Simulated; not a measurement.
## A computed series for MoSi2: response to strain

Take MoSi2 (space group I4/mmm, No. 139; a = 3.2169 Å, c = 7.8748 Å; relaxed with 0.1 eV smearing) as the base. Axes: x, y, z lie along a, b, c of the conventional cell.

Strains are applied to the cell and any free atomic positions relax; under biaxial strain the out-of-plane vector relaxes too.

All numbers come from PBE (plane waves to 420 eV, PAW, no spin-orbit coupling), earlier PAW set.

Notes on the quantities. pressure: mean of the normal stresses, compression positive; energy relative to the base: free energy F.

```csv
change,pressure,energy relative to the base,volume per atom,space group
base,0.0 GPa,0 meV/atom,13.58 Å³,I4/mmm (No. 139)
"biaxial strain +0.60 %, plane normal [001], relaxed out of plane",-1.8 GPa,+1.4 meV/atom,13.72 Å³,I4/mmm (No. 139)
"biaxial strain +1.48 %, plane normal [001], relaxed out of plane",-4.4 GPa,+8.4 meV/atom,13.92 Å³,I4/mmm (No. 139)
isotropic strain −4.70 %,40.8 GPa,+0.204 eV/atom,11.76 Å³,I4/mmm (No. 139)
isotropic strain −3.12 %,24.1 GPa,+85 meV/atom,12.35 Å³,I4/mmm (No. 139)
isotropic strain −0.81 %,5.3 GPa,+5.3 meV/atom,13.25 Å³,I4/mmm (No. 139)
uniaxial strain ε_xx = −1.64 %,3.4 GPa,+4.6 meV/atom,13.36 Å³,Immm (No. 71)
uniaxial strain ε_xx = +2.38 %,-4.3 GPa,+9.0 meV/atom,13.90 Å³,Immm (No. 71)
tensor shear ε_yz = −1.29 %,0.1 GPa,+5.5 meV/atom,13.58 Å³,C2/m (No. 12)
tensor shear ε_yz = +0.98 %,0.1 GPa,+3.1 meV/atom,13.58 Å³,C2/m (No. 12)
```

Stability against distortions was not tested. The final runs are not spin-polarised.

The program is a first-principles code.
